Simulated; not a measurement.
Al, response to strain

The reference is Al in the fcc (Cu type) structure (space group Fm-3m, No. 225; a = 4.015 Å; relaxed with 0.1 eV smearing). Axes: x, y, z lie along the cube axes.

Strains are applied to the cell and any free atomic positions relax; under biaxial strain the out-of-plane vector relaxes too.

All numbers come from PBEsol, PAW, 420 eV (no spin-orbit coupling).

Candidates:
(a) biaxial strain +3.00 %, plane normal [001], relaxed out of plane
(b) biaxial strain −1.00 %, plane normal [001], relaxed out of plane
(c) biaxial strain +2.00 %, plane normal [001], relaxed out of plane

Order them by out-of-plane strain, lowest first.

(a) biaxial strain +3.00 %, plane normal [001], relaxed out of plane (-3.05 %), (c) biaxial strain +2.00 %, plane normal [001], relaxed out of plane (-2.09 %), (b) biaxial strain −1.00 %, plane normal [001], relaxed out of plane (+1.18 %)

No phonon test of stability was made.
